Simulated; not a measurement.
A periodic model of amorphous Si42C24N44 on silicon (001): Atoms 1 to 81 are the crystal's; the lateral cell is the crystal's, and c was relaxed.

```
C24N44Si123
1.0
   11.60362     0.00000     0.00000
    0.00000    11.60362     0.00000
    0.00000     0.00000    23.77054
Si C N
123 24 44
Direct
  0.18548   0.16505   0.01797
  0.14972   0.49569   0.01303
  0.15463   0.82396   0.00483
  0.55558   0.16931   0.00709
  0.59040   0.51642   0.00855
  0.55316   0.84490   0.00082
  0.83310   0.19347   0.01985
  0.80066   0.50445   0.01707
  0.82451   0.84978   0.02193
  0.18784   0.98957   0.06493
  0.17440   0.33203   0.07247
  0.18809   0.66719   0.06524
  0.53087   0.00277   0.06433
  0.51934   0.34558   0.05818
  0.53076   0.67901   0.06160
  0.85093   0.01906   0.07072
  0.83557   0.35173   0.07941
  0.84239   0.67478   0.07065
  0.02185   0.00892   0.12290
  0.00943   0.34612   0.12932
  0.01774   0.67709   0.12183
  0.35902   0.99740   0.11977
  0.35217   0.34112   0.12024
  0.35931   0.67057   0.11881
  0.68462   0.00280   0.12841
  0.66479   0.33963   0.12900
  0.67997   0.67400   0.12883
  0.01468   0.17361   0.17975
  0.01301   0.51730   0.18246
  0.01545   0.84261   0.18078
  0.35205   0.16846   0.17588
  0.34993   0.50890   0.17908
  0.35651   0.83453   0.17965
  0.67143   0.17089   0.18292
  0.67238   0.50767   0.18438
  0.68028   0.83797   0.18662
  0.18432   0.17713   0.23264
  0.18215   0.51753   0.23714
  0.18653   0.84359   0.23578
  0.50828   0.16567   0.24067
  0.50868   0.51403   0.24089
  0.51278   0.83432   0.24401
  0.84459   0.17663   0.23337
  0.84348   0.51420   0.23764
  0.84907   0.84054   0.24001
  0.18365   0.01349   0.29108
  0.18124   0.34399   0.28858
  0.18183   0.68305   0.29751
  0.50796   0.00038   0.30164
  0.51207   0.34118   0.29073
  0.51107   0.67219   0.30490
  0.84098   0.01425   0.29094
  0.85472   0.34219   0.28921
  0.84040   0.67524   0.29844
  0.00964   0.00632   0.34311
  0.01882   0.33681   0.34815
  0.00928   0.67621   0.35138
  0.33735   0.01764   0.35666
  0.34485   0.35030   0.34484
  0.34170   0.68495   0.36123
  0.68319   0.00127   0.35429
  0.68486   0.34160   0.34118
  0.67845   0.66866   0.36213
  0.01559   0.16354   0.40352
  0.02008   0.50448   0.40509
  0.96351   0.84850   0.40001
  0.34939   0.19665   0.40796
  0.33621   0.50434   0.40771
  0.29932   0.85795   0.41614
  0.67820   0.18200   0.39858
  0.68806   0.49323   0.40517
  0.62691   0.73123   0.45860
  0.17880   0.19546   0.46123
  0.17432   0.46687   0.46740
  0.11808   0.85442   0.46370
  0.52463   0.27232   0.44880
  0.51163   0.48572   0.45239
  0.31125   0.96014   0.50457
  0.84307   0.19397   0.45459
  0.85720   0.47981   0.46141
  0.75878   0.87885   0.42618
  0.77979   0.56717   0.66828
  0.52615   0.49715   0.55201
  0.21145   0.83399   0.83121
  0.45880   0.21553   0.73533
  0.50931   0.39409   0.69025
  0.15080   0.07369   0.88083
  0.44716   0.84635   0.66891
  0.45982   0.09672   0.88248
  0.20493   0.64940   0.76400
  0.36956   0.57296   0.64141
  0.71349   0.37318   0.66362
  0.99240   0.51300   0.62504
  0.92247   0.25274   0.62571
  0.99039   0.62765   0.74777
  0.17402   0.61189   0.53689
  0.12746   0.94203   0.65320
  0.01552   0.65103   0.86011
  0.58548   0.69125   0.64403
  0.00330   0.12222   0.72361
  0.56915   0.09116   0.51149
  0.61523   0.71145   0.81251
  0.71211   0.48485   0.75234
  0.03096   0.09151   0.96651
  0.97772   0.98146   0.80726
  0.34868   0.15933   0.55969
  0.00641   0.31111   0.53422
  0.76008   0.02751   0.49471
  0.72386   0.33028   0.54674
  0.46992   0.82499   0.90754
  0.12856   0.09535   0.58355
  0.26708   0.13365   0.68905
  0.97555   0.68503   0.53416
  0.01193   0.51177   0.93410
  0.51789   0.63202   0.73476
  0.32103   0.20169   0.94875
  0.23993   0.23937   0.81204
  0.72923   0.61752   0.54227
  0.57747   0.56036   0.90868
  0.94068   0.87157   0.69264
  0.85196   0.82262   0.80609
  0.66912   0.93782   0.86316
  0.88531   0.32051   0.91868
  0.09465   0.17931   0.82842
  0.45958   0.28197   0.55484
  0.30310   0.14967   0.87313
  0.53552   0.32746   0.87039
  0.26945   0.43452   0.97200
  0.57341   0.24666   0.52915
  0.70672   0.56955   0.82256
  0.84236   0.78861   0.91454
  0.85807   0.33126   0.49812
  0.25306   0.83660   0.94613
  0.35946   0.65040   0.71328
  0.91475   0.80199   0.96342
  0.42257   0.07932   0.69290
  0.23240   0.49325   0.79721
  0.73330   0.23655   0.92480
  0.30891   0.83370   0.89830
  0.56337   0.21482   0.85834
  0.35575   0.77681   0.72401
  0.02358   0.75635   0.96721
  0.73366   0.84574   0.92109
  0.67564   0.17375   0.87704
  0.85726   0.88992   0.56176
  0.28791   0.65833   0.58390
  0.29659   0.77008   0.57542
  0.88986   0.74294   0.86466
  0.93425   0.21014   0.96603
  0.72687   0.66896   0.61583
  0.27472   0.79575   0.76514
  0.11827   0.95023   0.83802
  0.43339   0.04479   0.53072
  0.69914   0.20359   0.97718
  0.22365   0.09986   0.51838
  0.05096   0.66115   0.93459
  0.00486   0.17847   0.57048
  0.00803   0.13634   0.79856
  0.70041   0.84062   0.80706
  0.30103   0.22249   0.74661
  0.31994   0.35808   0.94953
  0.28616   0.87176   0.56150
  0.91586   0.76297   0.74520
  0.13375   0.32682   0.49464
  0.53472   0.69681   0.87746
  0.51140   0.42586   0.87974
  0.91840   0.80578   0.56190
  0.67514   0.47320   0.54938
  0.79806   0.97745   0.56246
  0.51859   0.95535   0.87367
  0.13928   0.70409   0.82879
  0.93675   0.98977   0.73532
  0.05508   0.60729   0.58291
  0.86591   0.59450   0.51222
  0.13692   0.06734   0.70063
  0.87618   0.45968   0.95619
  0.25504   0.16413   0.61669
  0.24423   0.39859   0.81382
  0.94222   0.23094   0.69247
  0.69974   0.86246   0.97787
  0.72452   0.07515   0.86592
  0.99038   0.38150   0.59944
  0.55818   0.48802   0.74576
  0.47619   0.98813   0.67866
  0.77308   0.27867   0.61214
  0.50330   0.59614   0.60459
  0.45642   0.14092   0.95394
  0.10029   0.71783   0.49681
  0.43222   0.38613   0.56913
  0.70250   0.52105   0.87079
  0.93312   0.56354   0.68444
```

Computed with PBE, scalar-relativistic without spin-orbit coupling (plane waves to 420 eV, PAW).

The film was packed at random, melted and quenched on the CHGNet potential while the crystal's atoms were held, annealed with the faces free, and all was then relaxed with DFT. N atoms were pushed apart under 1.9 Å during the dynamics, to hinder bonds among them. The hot cell started wider than the set density and was brought back towards it in steps. It is the lowest in DFT energy of 4 quenches. It is a model cell: composition and starting density were chosen by hand. No dispersion term was used.

Neighbours within Si-Si 2.60 Å, Si-C 2.19 Å, Si-N 2.08 Å, C-C 1.78 Å, C-N 1.62 Å, N-N 1.70 Å count as bonded. Two cations that share two anions don't count as bonded, nor two that share one unless they lie closer than Si-Si 2.38 Å, Si-C 2.00 Å, C-C 1.63 Å.

Problem. Which bonds join crystal and film, and how many per nm² of interface (two interfaces a cell)?

Solution. Si-N: 15 (5.6 per nm²), Si-Si: 9 (3.3 per nm²), Si-C: 7 (2.6 per nm²).

Problem. Give the coordination and bond lengths of the film's atoms.

Solution. 
```
Property                                                Result
-----------------------  -------------------------------------
Mean coordination of Si  3.69 (14 with 3, 27 with 4, 1 with 5)
Mean coordination of C    2.92 (6 with 2, 14 with 3, 4 with 4)
Mean coordination of N   2.77 (11 with 2, 32 with 3, 1 with 4)
Mean Si-N bond                        1.775 Å (spread 0.054 Å)
Mean Si-Si bond                       2.416 Å (spread 0.060 Å)
Mean Si-C bond                        1.934 Å (spread 0.067 Å)
Mean C-C bond             1.421 Å (spread 0.071 Å, 10 counted)
Bond angle at Si                     mean 108.3°, spread 16.8°
Bond angle at C                      mean 119.7°, spread 20.2°
Bond angle at N                      mean 118.0°, spread 15.9°
```
